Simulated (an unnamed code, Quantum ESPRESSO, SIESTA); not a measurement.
## CsCdCl3 (Pm-3m, 5 atoms in the cell) computed with different codes at matched settings

Relaxation of cell and atoms.

```xyz
5
Lattice="5.3202 0.0000 0.0000 0.0000 5.3202 0.0000 0.0000 0.0000 5.3202" Properties=species:S:1:pos:R:3 pbc="T T T"
Cs     0.0000     0.0000     0.0000
Cd     2.6601     2.6601     2.6601
Cl     0.0000     2.6601     2.6601
Cl     2.6601     0.0000     2.6601
Cl     2.6601     2.6601     0.0000
```

Shared settings, as the unnamed code writes them: kpoints.mp_grid.grid = 5 5 5; scf.occupations.method = fixed. Potentials and cutoffs stand in the table.

| code | model | final volume (Å³/atom) | gap on the mesh (eV) | cutoff |
|---|---|---|---|---|
| unnamed code | LDA (PW92), PAW files made with PBE | 26.75 | 1.798 | 30.9 Ry |
| SIESTA | LDA PW92, numerical atomic orbitals TZP, PseudoDojo LDA standard norm-conserving potentials (rewritten from UPF to PSML) | 25.95 | 1.953 | grid 400 Ry |
| Quantum ESPRESSO | LDA (PZ), GBRV 1.5 ultrasoft (LDA) pseudopotentials | 26.84 | 1.743 | 40 Ry |

Gaps are read on the mesh.

The spread over the programs that give each value: final volume within 0.89 Å³/atom; gap on the mesh within 0.210 eV.

SIESTA uses small atom-centred bases, whose incompleteness enters pressures, forces and empty levels differently from a plane-wave cutoff. The same LDA comes in different parametrisations, which differ slightly. The programs treat the finite-basis stress differently while the cell relaxes: the unnamed code adds an estimate of it.

The starting cell comes from a database of computed structures (which also holds hypothetical and non-ambient phases and stackings), without a prior relaxation at this level. Its lattice was rescaled by a random factor within 2.5 % of one.

Keys are those of the unnamed code.
